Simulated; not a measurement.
Data:

End structure of the (111)A surface of zinc-blende ZnS, Zn-terminated, 2x2 with 2 F on 4 top atoms (bottom of the slab: 2 H on 4 bottom sites):

```yaml
crystal:
  lattice:
    - [7.69839, 0.00000, 0.00000]
    - [-3.84919, 6.66700, 0.00000]
    - [0.00000, 0.00000, 29.50000]
  atoms:
    - { symbol: S, position: [0.99890, 0.00109, 0.32721] }
    - { symbol: S, position: [0.50162, 0.99835, 0.31475] }
    - { symbol: S, position: [0.00165, 0.49839, 0.31473] }
    - { symbol: S, position: [0.49892, 0.50111, 0.32719] }
    - { symbol: Zn, position: [0.34810, 0.15198, 0.34763] }
    - { symbol: Zn, position: [0.81689, 0.18318, 0.34670] }
    - { symbol: Zn, position: [0.31682, 0.68311, 0.34674] }
    - { symbol: Zn, position: [0.84808, 0.65186, 0.34766] }
    - { symbol: S, position: [0.33333, 0.16667, 0.42714] }
    - { symbol: S, position: [0.83333, 0.16667, 0.42714] }
    - { symbol: S, position: [0.33333, 0.66667, 0.42714] }
    - { symbol: S, position: [0.83333, 0.66667, 0.42714] }
    - { symbol: Zn, position: [0.16667, 0.33333, 0.45378] }
    - { symbol: Zn, position: [0.66667, 0.33333, 0.45378] }
    - { symbol: Zn, position: [0.16667, 0.83333, 0.45378] }
    - { symbol: Zn, position: [0.66667, 0.83333, 0.45378] }
    - { symbol: S, position: [0.16706, 0.33320, 0.53360] }
    - { symbol: S, position: [0.66672, 0.33354, 0.53360] }
    - { symbol: S, position: [0.16662, 0.83337, 0.53373] }
    - { symbol: S, position: [0.66685, 0.83277, 0.53375] }
    - { symbol: Zn, position: [0.00070, 0.00121, 0.56085] }
    - { symbol: Zn, position: [0.50088, 0.00113, 0.56063] }
    - { symbol: Zn, position: [0.99959, 0.49868, 0.56021] }
    - { symbol: Zn, position: [0.49940, 0.49848, 0.56051] }
    - { symbol: S, position: [0.00238, 0.00459, 0.64051] }
    - { symbol: S, position: [0.50264, 0.00465, 0.64033] }
    - { symbol: S, position: [0.99585, 0.49124, 0.64072] }
    - { symbol: S, position: [0.49570, 0.49103, 0.64104] }
    - { symbol: Zn, position: [0.32564, 0.15060, 0.67377] }
    - { symbol: Zn, position: [0.82555, 0.15095, 0.67371] }
    - { symbol: Zn, position: [0.33507, 0.66993, 0.65197] }
    - { symbol: Zn, position: [0.83521, 0.66979, 0.65201] }
    - { symbol: H, position: [0.00424, 0.99580, 0.28141] }
    - { symbol: H, position: [0.50424, 0.49575, 0.28139] }
    - { symbol: F, position: [0.34029, 0.17943, 0.73398] }
    - { symbol: F, position: [0.84271, 0.18593, 0.73376] }
```

Model: 36-atom slab, 13.4 Å thick at the start with caps and adatoms (thin: gaps and levels are the slab's own), 3x3x1 mesh, Fermi-Dirac 0.025 eV, dipole correction, 8 atoms held, the rest relaxed; no symmetry held; no spin, no spin-orbit, no U. It is one candidate, not shown to be the stable structure of the face.

Problem. Estimate the gap of the slab on its k-mesh that the program with PBE returns for this input.

Solution. 2.10 eV

Problem. Estimate the highest filled level below the top vacuum level that PBE returns for this input.

Solution. 8.68 eV
